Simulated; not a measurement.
Start of a relaxation of (InSb)7/(HgTe)7 zinc blende (110) superlattice on InSb (the substrate's cell is 0.3 % off cubic on its mesh, so the two in-plane strains differ):

```yaml
crystal:
  lattice:
    - [4.69647, 0.00000, 0.00000]
    - [0.00000, 6.62475, 0.00000]
    - [0.00000, 0.00000, 33.00173]
  atoms:
    - { symbol: In, position: [0.00000, 0.00000, 0.00000] }
    - { symbol: Sb, position: [0.50000, 0.25000, 0.00000] }
    - { symbol: In, position: [0.50000, 0.50000, 0.07116] }
    - { symbol: Sb, position: [0.00000, 0.75000, 0.07116] }
    - { symbol: In, position: [0.00000, 0.00000, 0.14231] }
    - { symbol: Sb, position: [0.50000, 0.25000, 0.14231] }
    - { symbol: In, position: [0.50000, 0.50000, 0.21346] }
    - { symbol: Sb, position: [0.00000, 0.75000, 0.21346] }
    - { symbol: In, position: [0.00000, 0.00000, 0.28462] }
    - { symbol: Sb, position: [0.50000, 0.25000, 0.28462] }
    - { symbol: In, position: [0.50000, 0.50000, 0.35577] }
    - { symbol: Sb, position: [0.00000, 0.75000, 0.35577] }
    - { symbol: In, position: [0.00000, 0.00000, 0.42693] }
    - { symbol: Sb, position: [0.50000, 0.25000, 0.42693] }
    - { symbol: Hg, position: [0.50000, 0.50000, 0.49836] }
    - { symbol: Te, position: [0.00000, 0.75000, 0.49836] }
    - { symbol: Hg, position: [0.00000, 0.00000, 0.57006] }
    - { symbol: Te, position: [0.50000, 0.25000, 0.57006] }
    - { symbol: Hg, position: [0.50000, 0.50000, 0.64176] }
    - { symbol: Te, position: [0.00000, 0.75000, 0.64176] }
    - { symbol: Hg, position: [0.00000, 0.00000, 0.71346] }
    - { symbol: Te, position: [0.50000, 0.25000, 0.71346] }
    - { symbol: Hg, position: [0.50000, 0.50000, 0.78517] }
    - { symbol: Te, position: [0.00000, 0.75000, 0.78517] }
    - { symbol: Hg, position: [0.00000, 0.00000, 0.85687] }
    - { symbol: Te, position: [0.50000, 0.25000, 0.85687] }
    - { symbol: Hg, position: [0.50000, 0.50000, 0.92857] }
    - { symbol: Te, position: [0.00000, 0.75000, 0.92857] }
```

All values below come from PBE (plane waves to 420 eV, PAW). Spin–orbit coupling is left out. Its k-point mesh 7×5×1, Fermi–Dirac width 0.01 eV.

Held fixed: cell quantities a, b, angles; free forces relaxed under 0.02 eV/Å.

Q: What does it relax into, and how much energy is released?

A: The energy falls by 0.090 eV, and the end has space group Pmm2, which the start had and the run cannot lower.

```yaml
crystal:
  lattice:
    - [4.69647, 0.00000, 0.00000]
    - [0.00000, 6.62475, 0.00000]
    - [0.00000, 0.00000, 32.95920]
  atoms:
    - { symbol: In, position: [0.00000, 0.99308, 0.00023] }
    - { symbol: Sb, position: [0.50000, 0.23986, 0.99973] }
    - { symbol: In, position: [0.50000, 0.48482, 0.07115] }
    - { symbol: Sb, position: [0.00000, 0.73523, 0.07058] }
    - { symbol: In, position: [0.00000, 0.98548, 0.14196] }
    - { symbol: Sb, position: [0.50000, 0.23573, 0.14241] }
    - { symbol: In, position: [0.50000, 0.48588, 0.21346] }
    - { symbol: Sb, position: [0.00000, 0.73608, 0.21346] }
    - { symbol: In, position: [0.00000, 0.98548, 0.28497] }
    - { symbol: Sb, position: [0.50000, 0.23573, 0.28452] }
    - { symbol: In, position: [0.50000, 0.48482, 0.35578] }
    - { symbol: Sb, position: [0.00000, 0.73523, 0.35634] }
    - { symbol: In, position: [0.00000, 0.99308, 0.42670] }
    - { symbol: Sb, position: [0.50000, 0.23986, 0.42720] }
    - { symbol: Hg, position: [0.50000, 0.49676, 0.49419] }
    - { symbol: Te, position: [0.00000, 0.75758, 0.50017] }
    - { symbol: Hg, position: [0.00000, 0.02132, 0.57148] }
    - { symbol: Te, position: [0.50000, 0.26933, 0.56997] }
    - { symbol: Hg, position: [0.50000, 0.51439, 0.64192] }
    - { symbol: Te, position: [0.00000, 0.76530, 0.64190] }
    - { symbol: Hg, position: [0.00000, 0.01466, 0.71346] }
    - { symbol: Te, position: [0.50000, 0.26563, 0.71346] }
    - { symbol: Hg, position: [0.50000, 0.51439, 0.78501] }
    - { symbol: Te, position: [0.00000, 0.76530, 0.78503] }
    - { symbol: Hg, position: [0.00000, 0.02132, 0.85545] }
    - { symbol: Te, position: [0.50000, 0.26933, 0.85696] }
    - { symbol: Hg, position: [0.50000, 0.49676, 0.93274] }
    - { symbol: Te, position: [0.00000, 0.75758, 0.92676] }
```
